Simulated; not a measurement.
Levels about the gap of amorphous Si₂₄O₄₇F₂ (73 atoms in a cell of 1162 Å³, 2.09 g/cm³; zone centre alone, so wide bands show as single levels with stretches between that a denser mesh fills), at the geometry that PBE relaxed, where it gives 0.0 GPa on a denser mesh. The participation number counts the atoms over which a state spreads; weights are charges in smoothed Voronoi cells. The levels come from a single point, so bond lengths are those of that geometry. Method of the levels: PBE, scalar-relativistic without spin-orbit coupling. Sampling: the zone centre alone; Fermi-Dirac width 0.02 eV; no spin polarisation. At PBE the levels at the filled edge of the gap each spread over several atoms, mostly O, and none sits on a single atom.

Preparation: random packing, a CHGNet melt and quench, and a DFT relaxation. O and F atoms were pushed apart under 1.9 Å during the dynamics, to hinder bonds among them. The hot cell started wider than the set density and was brought back towards it in steps. It is the lowest in DFT energy of 2 quenches. It is a model cell: composition and starting density were chosen by hand, and all elements were melted together. No dispersion term was used. Its density started from a set value of 2.19 and ended at 2.09 g/cm³. The quench (nominally 88 K/ps over its main leg) was far faster than any real one, so the model tends to hold more defects than a real film. A cell of this size samples the disorder only roughly. The volume was free in the relaxation, at fixed shape. Stress components on the final sampling reach 2.6 GPa.

```tsv
E - E(highest filled), eV	filling	participation number	largest on	weight O	weight Si	weight F
-0.24	filled	26.6	O, 2 neighbours	0.96	0.04	0.00
-0.21	filled	24.9	O, 2 neighbours	0.96	0.04	0.00
-0.15	filled	9.1	O, 2 neighbours	0.95	0.04	0.01
-0.14	filled	28.5	O, 2 neighbours	0.96	0.04	0.00
-0.12	filled	13.6	O, 2 neighbours	0.97	0.03	0.00
-0.06	filled	26.4	O, 2 neighbours	0.96	0.03	0.00
0.00	filled	14.1	O, 2 neighbours	0.97	0.03	0.00
5.28	empty	46.9	Si, 4 neighbours	0.65	0.32	0.03
6.40	empty	22.1	Si, 4 neighbours	0.56	0.41	0.03
7.04	empty	43.5	Si, 4 neighbours	0.65	0.32	0.03
7.09	empty	40.7	O, 2 neighbours	0.63	0.32	0.05
```

Most localised among these is the filled level at -0.15 eV, which still spreads over 9.1 atoms. Its largest weight is on an O atom with 2 neighbours (Si 1.67 Å, Si 1.69 Å).
